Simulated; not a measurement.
## KNbO3 under a change: isotropic strain −0.28 %

Consider KNbO$_{3}$ (space group P4mm, No. 99; a = 3.992 Å, c = 4.229 Å).

Perturbation: the cell is scaled by 0.9972 in all directions; the atoms relax in the strained cell.

The values are results of plane-wave PAW DFT at the PBE level (unnamed code 420 eV), without spin-orbit coupling, earlier PAW set, not measurements. Settings: 8×8×8 k-points, 0.05 eV Fermi–Dirac smearing.

| quantity | base | changed | shift |
|---|---|---|---|
| volume per atom | 13.48 Å³ | 13.36 Å³ | -0.113 Å³ |
| space group | P4mm (No. 99) | P4mm (No. 99) | – |
| energy relative to the base (free energy F) | 0 meV/atom | +0.4 meV/atom | +0.4 meV/atom |
| pressure (mean of the normal stresses, compression positive) | 0.00 GPa | 1.08 GPa | +1.08 GPa |
| band gap | 1.60 eV | 1.61 eV | +0.01 eV |
| gap character | indirect, A → Γ | indirect, A → Γ | – |
| smallest direct gap | 2.48 eV | 2.50 eV | +0.02 eV |
| width of the top valence band | 1.50 eV | 1.49 eV | -0.01 eV |

Final structure:

```xyz
5
Lattice="3.9808 0.0000 0.0000 0.0000 3.9808 0.0000 0.0000 0.0000 4.2167" Properties=species:S:1:pos:R:3 pbc="T T T"
Nb     1.9904     1.9904     1.9345
K      0.0000     0.0000     3.9678
O      1.9904     1.9904     3.7686
O      1.9904     0.0000     1.7131
O      0.0000     1.9904     1.7131
```

No phonon test of stability was made. This is not the structure that KNbO3 has at room temperature and ambient pressure.
